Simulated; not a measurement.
# TiAl, response to strain

Start from TiAl (space group P4/mmm, No. 123; a = 2.796 Å, c = 4.038 Å; relaxed with 0.1 eV smearing). Axes: x, y, z lie along a, b, c of the conventional cell.

Strains are applied to the cell and any free atomic positions relax; under biaxial strain the out-of-plane vector relaxes too.

The values are results of PBEsol, scalar-relativistic without spin-orbit coupling, not measurements.

Notes on the quantities. pressure: mean of the normal stresses, compression positive.

```tsv
variant	shortest interatomic distance	pressure
base	2.796 Å	0.0 GPa
biaxial strain −3.00 %, plane normal [001], relaxed out of plane	2.712 Å	3.9 GPa
biaxial strain −2.50 %, plane normal [001], relaxed out of plane	2.726 Å	3.2 GPa
biaxial strain −2.00 %, plane normal [001], relaxed out of plane	2.740 Å	2.5 GPa
biaxial strain −1.50 %, plane normal [001], relaxed out of plane	2.754 Å	1.8 GPa
biaxial strain −0.50 %, plane normal [001], relaxed out of plane	2.782 Å	0.6 GPa
biaxial strain +0.50 %, plane normal [001], relaxed out of plane	___	___
biaxial strain +1.50 %, plane normal [001], relaxed out of plane	2.823 Å	-1.6 GPa
biaxial strain +2.00 %, plane normal [001], relaxed out of plane	2.822 Å	-2.0 GPa
biaxial strain +2.50 %, plane normal [001], relaxed out of plane	2.820 Å	-2.4 GPa
```

Task: Fill in the withheld entries from the trend.

Result: 
- biaxial strain +0.50 %, plane normal [001], relaxed out of plane, shortest interatomic distance: 2.810 Å
- biaxial strain +0.50 %, plane normal [001], relaxed out of plane, pressure: -0.6 GPa

No phonon test of stability was made. The final runs are not spin-polarised.
